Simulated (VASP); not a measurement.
## SiC: energy against strain

SiC (zinc blende, F-43m, 10.326 Å³/atom and stress up to 0.17 GPa in the relaxed cell, cube axes along x, y and z) under an equal strain ε along x and y, with z held. r2SCAN in VASP (plane waves, PAW), 600 eV, 12×12×12 Γ-centred mesh, Gaussian smearing 0.05 eV; ions are relaxed, or left where forces stay under 0.02 eV/Å, within the symmetry of each cell.

Here s stands for strain and y for E less E0.

```
strain (%)  E less E0 (meV/atom)
----------  --------------------
-1.50                       8.24
-1.00                       3.63
-0.50                       0.90
0.00                        0.00
0.50                        0.85
1.00                        3.42
1.50                        7.64
3.00                           ?
```

Taking a parabola for y over the 7 complete rows: Least squares gives y = -0.005 - 0.1621·s + 3.5310·s². Residuals (row less fit): 0.057, -0.058, -0.059, 0.005, 0.053, 0.056, -0.057; standard error 0.069 (degrees of freedom: 4). Twice the quadratic coefficient over the volume, 2 × 3.5310 meV × 10⁴ × 0.1602 / 10.326 Å³, is the elastic constants 2(C11 + C12) = 1096 ± 9 GPa (± standard error of the fit, which holds the terms cut off).

### Question
Predict the withheld y at s = 3.00 from the fit, and compare with the calculation.

### Answer
y = -0.005 - 0.1621 × 3.0 + 3.5310 × 3.0² = 31.288 meV/atom. The calculation gives 29.80 meV/atom, 1.488 meV/atom below the prediction (5.0 % of the range of y in the table). The row lies outside the fitted rows, so this is an extrapolation. From the scatter of the fitted rows alone, a prediction at this place has a standard error of 0.266 meV/atom, so the miss is 5.6 times that.

A polynomial of degree 3 through the 12 other runs of the series gives 29.77 there, so most of the miss is curvature that the fit leaves out. Rows are the converged runs of the series near zero and its far end; series whose fitted rows scatter by over a few per cent of the range, as at a crossing or softening among them, aren't shown in this form, nor equations of state whose B0' disagrees with the runs' pressures. Most that stay on the fit to the last digits aren't either.
